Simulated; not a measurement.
## Hypothetical R-3m LuAgTe2, element substitutions

Base system: LuAgTe2 (space group R-3m, No. 166; a = 4.321 Å, c = 21.073 Å (hexagonal axes); a hypothetical phase, not in the database extracts checked).

Each row replaces one element on all its sites; cell and atoms are relaxed.

Calculations: plane-wave PAW DFT at the r2SCAN level (unnamed code 500 eV), no spin-orbit coupling.

| variant | band gap | lattice parameter a | c/a ratio |
|---|---|---|---|
| base | 1.09 eV | 4.321 Å | 4.877 |
| Ag → Pd | zero | 4.285 Å | 4.565 |
| Lu → Y | 1.18 eV | 4.395 Å | 4.786 |
| Te → Ga | zero | 4.318 Å | 3.348 |

With Te present, leaving out spin-orbit coupling can change the band edges. No phonon test of stability was made. As relaxed here, LuPdTe2, YAgTe2 and LuGa2Ag are hypothetical phases, not in the database extracts checked. The final runs are not spin-polarised. An odd electron count without spin: LuPdTe2. LuGa2Ag changed shape or symmetry markedly on relaxing and may have left the parent's structure type. LuPdTe2 has a high density of states at the Fermi level and may be magnetic at this level.
